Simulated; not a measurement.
## Re, response to strain

Base system: Re in the hcp (Mg type) structure (space group P6_3/mmc, No. 194; a = 2.7764 Å, c = 4.4809 Å; relaxed with 0.1 eV smearing). Axes: x lies along a and z along c of the hexagonal cell.

Strains are applied to the cell and any free atomic positions relax.

Method: DFT with PBE, PAW potentials and a 420 eV plane-wave cutoff, no SOC.

Notes on the quantities. energy relative to the base: free energy F; pressure: mean of the normal stresses, compression positive.

| case | energy relative to the base | pressure | volume per atom |
|---|---|---|---|
| base | 0 meV/atom | 0.0 GPa | 14.96 Å³ |
| uniaxial strain ε_xx = −2.50 % | +19 meV/atom | 9.9 GPa | 14.58 Å³ |
| uniaxial strain ε_xx = −2.00 % | +12 meV/atom | 7.8 GPa | 14.66 Å³ |
| uniaxial strain ε_xx = −1.00 % | +2.9 meV/atom | 3.8 GPa | 14.81 Å³ |
| uniaxial strain ε_xx = −0.50 % | +0.7 meV/atom | 1.8 GPa | 14.88 Å³ |
| uniaxial strain ε_xx = +1.00 % | +2.7 meV/atom | -3.5 GPa | 15.11 Å³ |
| uniaxial strain ε_xx = +1.50 % | +6.0 meV/atom | -5.2 GPa | 15.18 Å³ |
| uniaxial strain ε_xx = +2.00 % | +10 meV/atom | [?] | 15.26 Å³ |
| uniaxial strain ε_xx = +2.50 % | +16 meV/atom | -8.3 GPa | 15.33 Å³ |
| uniaxial strain ε_xx = +3.00 % | [?] | [?] | 15.41 Å³ |

Task: Complete the table.

Result: 
- uniaxial strain ε_xx = +2.00 %, pressure: -6.8 GPa
- uniaxial strain ε_xx = +3.00 %, energy relative to the base: +23 meV/atom
- uniaxial strain ε_xx = +3.00 %, pressure: -9.8 GPa

Whether these cells are dynamically stable was not tested. All final runs are without spin polarisation.
